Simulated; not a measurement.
A working input for Al (Im-3m, 1 atom in the cell) (DFT, PBEsol, plane waves, default PAW files made with PBE):

Input:
```yaml
# Al
crystal:
  lattice:
    - [-1.60724400, 1.60724400, 1.60724400]
    - [1.60724400, -1.60724400, 1.60724400]
    - [1.60724400, 1.60724400, -1.60724400]
  atoms:
    - { symbol: Al, position: [0.00000000, 0.00000000, 0.00000000] }
basis:
  ecutwfc: 420.0 eV
kpoints:
  mp_grid:
    grid: [14, 14, 14]
hamiltonian:
  xc: pbesol
  pseudopotentials:
    kind: paw
scf:
  occupations:
    method: cold
    width: 0.136 eV
output:
  forces: true
  eigenvalues: true
  stress: true
```

The run converged in 3 iterations: free energy E − TS (on the zero of these files) -524.4547 eV; Fermi level (on the code's own zero) 7.85 eV; pressure 0.03 GPa. Each of these slips is then made, one at a time:

(1)
```diff
-    method: cold
-    width: 0.136 eV
+    method: fixed
```

(2)
```diff
-    method: cold
+    method: mp
```

(3)
```diff
+  max_iter: 3
```

How does each altered input end?


(1) An odd electron count with paired, fixed occupations. The program stopped before any SCF iteration.
```
Error: inconsistent input (scf.occupations.method, magnetization): a σ = 0 step fill (method: fixed, or a smearing width below the step floor) cannot realise an odd electron count (3) without a locked total moment — the per-k integer fill puts the same N_el/2 bands in each spin channel; set magnetization.spin_polarized: true with magnetization.spin [...]
```

(2) A value that the program does not know. The program stopped before any SCF iteration.
```
Error: YAML parse error: error: line 20 column 13: unknown occupation method `mp` (expected fermi_dirac | gaussian | methfessel_paxton | cold | fixed | tetrahedron | tetrahedron_uncorrected | explicit)
  --> <input>:20:13
   |
18 | scf:
19 |   occupations:
20 |     method: mp
   |             ^ unknown occupation method `mp` (expected fermi_dirac | [...]
```

(3) A tight iteration limit that is just enough here. The run converged in 3 iterations, and against the sound input the free energy is nearly the same (within 1 meV/atom) and the pressure stays at 0.03 GPa.

The cell is hypothetical: aluminium placed on the bcc prototype, whereas the metal is fcc at ambient conditions. The program's pressure includes its estimate of the finite-basis (Pulay) stress.

Left out of this page: 4 runs of the series outside the window shown, repeating another row's setting, or not comparable.
